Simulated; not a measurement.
free sheet of monolayer 1H MoSe2: Mo20Se40, 3 atomic planes, area 191 Å², cell height 16.3 Å with vacuum; both faces free, started from the relaxed sheet, in-plane cell fixed at 1.000 times the relaxed lattice. Calculation: PBE, large-core Se (plane waves, PAW). Mean temperature 874 K, 3.1 ps sampled after 1.9 ps of Langevin dynamics; k-points: Γ only; no spin polarisation or spin-orbit coupling.

```tsv
plane (from the bottom)	atoms	start height (Å)	mean height (Å)	spread of site heights (Å)	rms motion, normal (Å)	rms motion, in plane (Å)	in-plane shift from the start (Å)	coordination
1	Se20	-1.67	-1.68	0.00	0.12	0.12	0.01	3.0
2	Mo20	0.00	0.00	0.00	0.12	0.09	0.00	6.0
3	Se20	1.67	1.68	0.00	0.12	0.12	0.01	3.0
```

```yaml
outer_plane_spacing: 1.68 Å against 1.67 Å at the start (+1 %)
normal_motion_of_the_outer_planes_over_that_of_the_middle: 1.0
in-plane diffusion: none seen within 3.1 ps
coordination_in_the_top_plane: 3-fold 100 %
mean vibrational (phonon) frequency: 5.9 THz
```

A denser in-plane k-mesh moves the forces of one frame by 0.02 eV/Å rms. Bonds are counted up to Mo-Se 2.93 Å; heights count from the centre of mass. The small periodic cell shuts out long ripples, so the normal motion of a larger free sheet would be greater.
